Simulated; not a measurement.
## A computed series for LiNbO3: response to strain

Take LiNbO3 (space group R3c, No. 161) as the base.

```yaml
crystal:
  lattice:
    - [2.59494, 1.49819, 4.67151]
    - [-2.59494, 1.49819, 4.67151]
    - [0.00000, -2.99637, 4.67151]
  atoms:
    - { symbol: Li, position: [0.28074, 0.28074, 0.28074] }
    - { symbol: Li, position: [0.78074, 0.78074, 0.78074] }
    - { symbol: Nb, position: [0.99950, 0.99950, 0.99950] }
    - { symbol: Nb, position: [0.49950, 0.49950, 0.49950] }
    - { symbol: O, position: [0.10960, 0.35709, 0.72016] }
    - { symbol: O, position: [0.72016, 0.10960, 0.35709] }
    - { symbol: O, position: [0.35709, 0.72016, 0.10960] }
    - { symbol: O, position: [0.22016, 0.85709, 0.60960] }
    - { symbol: O, position: [0.85709, 0.60960, 0.22016] }
    - { symbol: O, position: [0.60960, 0.22016, 0.85709] }
```

Cartesian axes are those of the cell as printed.

Strains are applied to the cell and any free atomic positions relax.

All numbers come from DFT with PBE, PAW potentials and a 420 eV plane-wave cutoff, no SOC.

Notes on the quantities. pressure: mean of the normal stresses, compression positive.

```csv
case,gap character,volume per atom,pressure
base,–,10.90 Å³,0.01 GPa
uniaxial strain ε_xx = −3.00 %,"indirect, k = (0.125, 0.125, 0.125) in the run's primitive reciprocal basis → k = (3/8, -3/8, 0) in the run's primitive reciprocal basis",10.57 Å³,3.37 GPa
uniaxial strain ε_xx = −2.25 %,"indirect, k = (0.125, 0.125, 0.125) in the run's primitive reciprocal basis → k = (3/8, -3/8, 0) in the run's primitive reciprocal basis",10.65 Å³,2.47 GPa
uniaxial strain ε_xx = −1.50 %,"indirect, k = (0.125, 0.125, 0.125) in the run's primitive reciprocal basis → k = (3/8, -3/8, 0) in the run's primitive reciprocal basis",10.73 Å³,1.60 GPa
uniaxial strain ε_xx = −0.75 %,"indirect, k = (0.125, 0.125, 0.125) in the run's primitive reciprocal basis → C",10.82 Å³,0.77 GPa
```

Stability against distortions was not tested. Labels are those of the standard path for the cell's own space group.
